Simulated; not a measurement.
A run: ZrO2 with a change (7.5 GPa); PBEsol, no spin-orbit coupling.

Input:

Input:
```yaml
crystal:
  lattice:
    - [5.2200753341, 0, 0]
    - [0, 5.0142968254, 0]
    - [0, 0, 5.0256155305]
  atoms:
    - { symbol: Zr, position: [0.031867979, 0.2682578094, 0.2445947517] }
    - { symbol: Zr, position: [0.968132021, 0.7317421906, 0.7445947517] }
    - { symbol: Zr, position: [0.531867979, 0.7317421906, 0.2445947517] }
    - { symbol: Zr, position: [0.468132021, 0.2682578094, 0.7445947517] }
    - { symbol: O, position: [0.3714052594, 0.0753719175, 0.1142331381] }
    - { symbol: O, position: [0.6285947406, 0.9246280825, 0.6142331381] }
    - { symbol: O, position: [0.8714052594, 0.9246280825, 0.1142331381] }
    - { symbol: O, position: [0.1285947406, 0.0753719175, 0.6142331381] }
    - { symbol: O, position: [0.2361697816, 0.5415708661, 0.99717211] }
    - { symbol: O, position: [0.7638302184, 0.4584291339, 0.49717211] }
    - { symbol: O, position: [0.7361697816, 0.4584291339, 0.99717211] }
    - { symbol: O, position: [0.2638302184, 0.5415708661, 0.49717211] }
basis: { ecutwfc: 420, ecutrho_ratio: 4, xc_grid: 2, fft_grid_basis: typed }
kpoints: { mp_grid: { grid: [5, 5, 5] } }
hamiltonian:
  xc: pbesol
  dispersion: none
  pseudopotentials: { kind: paw }
scf: { occupations: { method: fermi_dirac, width: 0.05 } }
relax: { f_tol: 0.01, max_steps: 60, cell: { stress_tol: 0.02, p_target: 7.5 } }
output: { forces: true, stress: true }
checkpoint: { write: state.ck, write_every: 1000 }
```

Output (explanatory and most iteration lines left out):

```
Relaxation: its limit of steps is 60 (relax.max_steps)
Pseudopotential: Zr, paw, valence charge 12
Pseudopotential: O, paw, valence charge 6
Crystal: 12 atoms, lattice volume = 131.546 Å³
Basis set: ecut = 420 eV, 2585 PW (Γ), exchange–correlation on 72×72×72 points (8 copies of the dense FFT grid, shifted against one another)
Bands: 60, of which v1, the nominal top of the filled ones, is band 48 counted from 1 (47 counted from 0)
Symmetry: 4 space group operations
Space group: Pca21 (ITA 29), of the structure as read, at distance tolerance 5.1e-5 Å
k-points: 27 of 125 (time reversal used)
Functional: x = pbesol(κ = 0.804, μ = 0.12345679012345678), c = pbesol(β = 0.046)
SCF iter   1: F=—  HF=-21022.919797 eV  |F-HF|=—  |Δ(HF+E_count)|=         —  Δρ=1.85e-2  dr2=3.64e-1  ethr=1.77e-3  ⟨swp⟩=5.2  Hψ=6221  notcnv=0
SCF iter   2: F=—  HF=-21022.833769 eV  |F-HF|=—  |Δ(HF+E_count)|=   8.60e-2  Δρ=4.59e-3  dr2=1.69e-2  ethr=3.79e-4  ⟨swp⟩=2.0  Hψ=2880  notcnv=0  defer=137
SCF 1 converged in 7 iterations: F = -21022.830726 eV  dr2 = 8.61e-8
relax step   1: F+E_penalty+E_count = -21022.83072605 eV  Δ(F+E_penalty+E_count) = +0.000e0 eV  max|allowed force component| = 4.374e-4 eV/Å  Δτ_max = 0.0000 Å  P = +4.997 GPa  Ω = 131.546 Å³  (7 SCF iters, dr2 threshold 1.00e-7 eV, accepted)
[... steps on the carried basis left out ...]
relax step   9: F+E_penalty+E_count = -21022.77463231 eV  Δ(F+E_penalty+E_count) = +3.114e-4 eV  max|allowed force component| = 5.077e-4 eV/Å  Δτ_max = 0.0000 Å  P = +7.496 GPa  Ω = 130.107 Å³  stress off target by 5.62e-3 GPa  SCF on the basis re-selected at this cell (its energy is not comparable with the rows above)  (5 SCF iters)
SCF converged after 5 iterations
Free energy (F): -21022.774632 eV
Internal energy: -21022.774632 eV  (E = F + TS)
E sigma→0 (E₀):  -21022.774632 eV
Fermi energy:    13.664253 eV
--- Forces (eV/Å), atoms counted from 1 ---
  atom   1  Zr     0.00029107    -0.00050773     0.00001022
  atom   2  Zr    -0.00029107     0.00050773     0.00001022
  atom   3  Zr     0.00029107     0.00050773     0.00001022
  atom   4  Zr    -0.00029107    -0.00050773     0.00001022
  atom   5  O      0.00031680    -0.00002602     0.00011585
  atom   6  O     -0.00031680     0.00002602     0.00011585
  atom   7  O      0.00031680     0.00002602     0.00011585
  atom   8  O     -0.00031680    -0.00002602     0.00011585
  atom   9  O      0.00004227    -0.00012459    -0.00012609
  atom  10  O     -0.00004227     0.00012459    -0.00012609
  atom  11  O      0.00004227     0.00012459    -0.00012609
  atom  12  O     -0.00004227    -0.00012459    -0.00012609
--- Stress (GPa, compression-positive) ---
        7.498016       0.000000       0.000000
        0.000000       7.496155       0.000000
        0.000000       0.000000       7.494384
  P = ⅓ Tr σ = 7.4962 GPa (74.962 kbar)
--- Relaxed structure (7 steps of the walk, 6 accepted, 2 SCFs on fresh bases) ---
  cell:  # Å, volume = 130.1068 Å³
    - [5.205102021114646, 8.524868217744708e-34, 6.4245383669960125e-34]
    - [8.188812786273818e-34, 4.9968744484618295, -2.2567611723366626e-18]
    - [6.1852095471788735e-34, -2.261855329120803e-18, 5.002331271466829]
  atoms:
    - { symbol: Zr, position: [0.03212238746838886, 0.26870289051432417, 0.24315031176310528] }
    - { symbol: Zr, position: [0.9678776125316112, 0.731297109485676, 0.7431503117631052] }
    - { symbol: Zr, position: [0.5321223874683888, 0.731297109485676, 0.24315031176310528] }
    - { symbol: Zr, position: [0.4678776125316112, 0.26870289051432417, 0.7431503117631052] }
    - { symbol: O, position: [0.37384207367546596, 0.07819532233617665, 0.11735869395542754] }
    - { symbol: O, position: [0.6261579263245342, 0.9218046776638233, 0.6173586939554278] }
    - { symbol: O, position: [0.8738420736754658, 0.9218046776638233, 0.11735869395542754] }
    - { symbol: O, position: [0.12615792632453413, 0.07819532233617665, 0.6173586939554278] }
    - { symbol: O, position: [0.23790130941203946, 0.5431199914041686, 0.9954909940814672] }
    - { symbol: O, position: [0.7620986905879604, 0.4568800085958315, 0.49549099408146713] }
    - { symbol: O, position: [0.7379013094120397, 0.4568800085958315, 0.9954909940814672] }
    - { symbol: O, position: [0.2620986905879605, 0.5431199914041686, 0.49549099408146713] }
```

No symmetry-breaking start was tried, so stability is untested.
